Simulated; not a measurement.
Start from Ni in the hcp (Mg type) structure (space group P6_3/mmc, No. 194; a = 2.454 Å, c = 4.044 Å; ferromagnetic; relaxed with 0.1 eV smearing).

All numbers come from r2SCAN, PAW, 500 eV (without spin-orbit coupling).

Base values:

- Pressure: 0.0 GPa
- Magnetic state: ferromagnetic

Now apply this change: every lattice vector is stretched by 3.33 %, atoms relaxed at fixed cell.

Task: Predict the new pressure and magnetic state.

Result: The pressure (mean of the normal stresses, compression positive) goes from zero to -16.8 GPa; the magnetic state stays ferromagnetic.

The magnetic state is the one reached from the starting moments; the real material's order can differ, and small cells can't hold many antiferromagnetic ones. The cells carry an imposed strain or load. Whether these cells are dynamically stable was not tested. This is not the structure that Ni has at room temperature and ambient pressure.
